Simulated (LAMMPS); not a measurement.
MD of SiC (zinc blende) at zero pressure over temperature, 1000 atoms; each row names its start.

Level of theory: classical MD, pair style edip/multi, file SiC.edip, run in LAMMPS.

```csv
"T (K), start",state,volume,enthalpy,"first peak of g(r), C-Si",coordination number of C by Si,D(C),D(Si)
"100, crystal",crystal; no diffusion seen in 30 ps,10.3869 ± 0.0001 Å³/atom,-6.3117 ± 0.0001 eV/atom,"1.90 Å, height 29.2",4.00 (counted to 2.58 Å),-,-
"200, crystal",crystal; no diffusion seen in 30 ps,10.3957 ± 0.0001 Å³/atom,-6.2856 ± 0.0001 eV/atom,"1.90 Å, height 23.5",4.00 (counted to 2.58 Å),-,-
"300, crystal",crystal; no diffusion seen in 30 ps,10.4052 ± 0.0001 Å³/atom,-6.2590 ± 0.0001 eV/atom,"1.89 Å, height 20.1",4.00 (counted to 2.58 Å),-,-
"1300, crystal",crystal; no diffusion seen in 30 ps,10.5759 ± 0.0008 Å³/atom,-5.9856 ± 0.0006 eV/atom,"1.90 Å, height 10.2",4.00 (counted to 2.78 Å),-,-
"1740, crystal",crystal; no diffusion seen in 30 ps,10.717 ± 0.001 Å³/atom,-5.8589 ± 0.0010 eV/atom,"1.91 Å, height 8.7",4.00 (counted to 2.86 Å),-,-
"2180, crystal",crystal; no diffusion seen in 30 ps,10.8904 ± 0.0008 Å³/atom,-5.7202 ± 0.0008 eV/atom,"1.91 Å, height 7.5",4.00 (counted to 2.74 Å),-,-
"2610, crystal",crystal; no diffusion seen in 30 ps,11.074 ± 0.001 Å³/atom,-5.5780 ± 0.0006 eV/atom,"1.92 Å, height 6.7",4.00 (counted to 2.78 Å),-,-
"3040, crystal",liquid,14.59 ± 0.10 Å³/atom,-4.839 ± 0.008 eV/atom,"1.96 Å, height 3.3",2.43 (counted to 2.50 Å),(9.4 ± 0.3) × 10^-5 cm²/s,(1.41 ± 0.08) × 10^-4 cm²/s
"3480, crystal",liquid,15.13 ± 0.03 Å³/atom,-4.694 ± 0.002 eV/atom,"1.97 Å, height 3.1",2.48 (counted to 2.54 Å),(1.30 ± 0.03) × 10^-4 cm²/s,(2.01 ± 0.03) × 10^-4 cm²/s
"1600, melt",liquid,13.03 ± 0.04 Å³/atom,-5.390 ± 0.002 eV/atom,"1.93 Å, height 4.9",2.32 (counted to 2.38 Å),-,(6.1 ± 0.5) × 10^-6 cm²/s
"2030, melt",liquid,13.52 ± 0.02 Å³/atom,-5.192 ± 0.003 eV/atom,"1.94 Å, height 4.1",2.41 (counted to 2.42 Å),(1.34 ± 0.09) × 10^-5 cm²/s,(2.94 ± 0.05) × 10^-5 cm²/s
"2320, melt",liquid,13.92 ± 0.03 Å³/atom,-5.081 ± 0.001 eV/atom,"1.95 Å, height 3.6",2.41 (counted to 2.50 Å),(2.6 ± 0.1) × 10^-5 cm²/s,(5.8 ± 0.2) × 10^-5 cm²/s
"2610, melt",liquid,14.24 ± 0.03 Å³/atom,-4.974 ± 0.001 eV/atom,"1.95 Å, height 3.4",2.43 (counted to 2.50 Å),(4.4 ± 0.2) × 10^-5 cm²/s,(9.3 ± 0.3) × 10^-5 cm²/s
"2900, melt",liquid,14.58 ± 0.02 Å³/atom,-4.876 ± 0.002 eV/atom,"1.96 Å, height 3.3",2.43 (counted to 2.50 Å),(7.5 ± 0.4) × 10^-5 cm²/s,(1.27 ± 0.03) × 10^-4 cm²/s
"3190, melt",liquid,14.77 ± 0.02 Å³/atom,-4.786 ± 0.001 eV/atom,"1.96 Å, height 3.1",2.42 (counted to 2.50 Å),(9.3 ± 0.2) × 10^-5 cm²/s,(1.53 ± 0.06) × 10^-4 cm²/s
"3620, melt",liquid,15.23 ± 0.02 Å³/atom,-4.653 ± 0.001 eV/atom,"1.96 Å, height 3.0",2.51 (counted to 2.54 Å),(1.4 ± 0.1) × 10^-4 cm²/s,(2.14 ± 0.05) × 10^-4 cm²/s
"4060, melt",liquid,15.77 ± 0.06 Å³/atom,-4.521 ± 0.002 eV/atom,"1.98 Å, height 2.9",2.45 (counted to 2.54 Å),(2.15 ± 0.04) × 10^-4 cm²/s,(3.1 ± 0.2) × 10^-4 cm²/s
"4640, melt",liquid,16.78 ± 0.06 Å³/atom,-4.355 ± 0.002 eV/atom,"1.98 Å, height 3.0",2.43 (counted to 2.54 Å),(3.17 ± 0.07) × 10^-4 cm²/s,(3.8 ± 0.2) × 10^-4 cm²/s
```

Caution (rows 100, crystal; 200, crystal; 300, crystal): nuclei are classical, which matters for such light atoms.

Caution (rows 1300, crystal; 1740, crystal; 2180, crystal; 2610, crystal; 3040, crystal; 3480, crystal; 1600, melt; 2030, melt; 2320, melt; 2610, melt; 2900, melt; 3190, melt; 3620, melt; 4060, melt; 4640, melt): a run this short can hold a crystal over, or a liquid under, the potential's own melting point, which these runs don't give.

Caution (rows 1600, melt; 2030, melt; 2320, melt; 2610, melt; 2900, melt; 3190, melt; 3620, melt; 4060, melt; 4640, melt): at ambient pressure real SiC sublimes or decomposes before or as it melts, so this liquid is the model's.

Caution (rows 2610, melt; 3620, melt): enthalpy drifts during the constant-pressure average: a transition or slow ageing; fluctuation values are void.

From the crystal rows between 100 and 300 K, estimate the mean linear expansion coefficient and the heat capacity. The slope of ln V over three gives 2.9 × 10^-6 /K, and dH/dT = 3.1 kB/atom. Nuclei are classical here, so the heat capacity stays near 3 kB/atom, where a real crystal's falls off below its Debye temperature.

Fit an Arrhenius law to the diffusion of C in the liquid. ln D against 1/T from 2030 to 4640 K gives an activation energy of 0.97 eV and D0 = 0.0034 cm²/s.

Fit an Arrhenius law to the diffusion of Si in the liquid. ln D against 1/T from 1600 to 4640 K gives an activation energy of 0.85 eV and D0 = 0.0036 cm²/s.

States go by the mean squared displacement: a species diffuses where it passes 1.5 Å², still rises and gives D over 1e-6 cm²/s; a crystal has left its structure where atoms lie 0.35 Å off their sites on average or a cubic box changes its shape by 3 %, or the axial ratios of another lie 8 % off the starting cell's, which the potential's own relaxation can also do.

Errors of D are the spread over four groups of atoms in one short run; a floor of about 5 %, a picked value, is safer.

Uncertainties are statistical and leave out the potential's own error.
